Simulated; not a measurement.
## KF, pressure series

The parent structure is KF in the rock salt structure (space group Fm-3m, No. 225).

```yaml
crystal:
  lattice:
    - [0.00000, 2.65916, 2.65916]
    - [2.65916, 0.00000, 2.65916]
    - [2.65916, 2.65916, 0.00000]
  atoms:
    - { symbol: F, position: [0.00000, 0.00000, 0.00000] }
    - { symbol: K, position: [0.50000, 0.50000, 0.50000] }
```

Cell and atoms are relaxed at each pressure.

All numbers come from plane-wave PAW DFT at the r2SCAN level (unnamed code 500 eV), no spin-orbit coupling.

```csv
variant,lattice parameter a,electron mass,band gap
base,5.318 Å,0.54 mₑ (at Γ),6.91 eV
pressure −2 GPa,5.438 Å,0.55 mₑ (at Γ),6.56 eV
pressure −1 GPa,5.373 Å,0.55 mₑ (at Γ),6.74 eV
pressure 0.9 GPa,5.276 Å,0.54 mₑ (at Γ),7.04 eV
pressure 2.1 GPa,5.226 Å,0.54 mₑ (at Γ),7.20 eV
pressure 4.5 GPa,5.144 Å,0.53 mₑ (at Γ),…
pressure 9 GPa,5.028 Å,0.52 mₑ (at Γ),7.91 eV
pressure 15 GPa,4.915 Å,0.52 mₑ (at Γ),8.34 eV
pressure 22.5 GPa,…,"1.2 mₑ along k, 0.55 mₑ across (at X)",8.65 eV
pressure 30 GPa,4.727 Å,"1.2 mₑ along k, 0.53 mₑ across (at X)",8.50 eV
```

Task: Fill in the withheld entries from the trend.

Result: 
- pressure 4.5 GPa, band gap: 7.49 eV
- pressure 22.5 GPa, lattice parameter a: 4.809 Å

Load acts through the strain it causes; cell and atoms are relaxed under it. Effective masses come from finite differences of ±0.01 Å⁻¹. Along k means along the line from Γ to the band edge. No phonon test of stability was made. No other phases were tried under pressure.
